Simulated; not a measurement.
Take HgTe in the zinc blende structure (space group F-43m, No. 216) as the base.

```yaml
crystal:
  lattice:
    - [0.00000, 3.25489, 3.25489]
    - [3.25489, 0.00000, 3.25489]
    - [3.25489, 3.25489, 0.00000]
  atoms:
    - { symbol: Hg, position: [0.00000, 0.00000, 0.00000] }
    - { symbol: Te, position: [0.25000, 0.25000, 0.25000] }
```

Level of theory: PBEsol, PAW, cutoff 420 eV, no SOC.

For the base:

| Item | Result |
|---|---|
| Band gap | zero |

Now apply this change: the cell is scaled by 1.0200 in all directions, atoms relaxed at fixed cell.

**Question.** What does the calculation give for the energy relative to the base after the change?

**Answer.** The energy increases by 15 meV/atom.

**Question.** What does the calculation give for the band gap after the change?

**Answer.** The band gap stays zero.

A case with no gap was solved on a k-mesh chosen for an insulator, which is coarse for it. With Hg and Te present, leaving out spin-orbit coupling can change the band edges. The changed cell carries an imposed strain, and the base is relaxed. Whether these cells are dynamically stable was not tested. The final runs are not spin-polarised. The zero gap is a property of the material: HgTe is a semimetal with inverted bands, whose highest filled and lowest empty levels touch at Γ by symmetry.
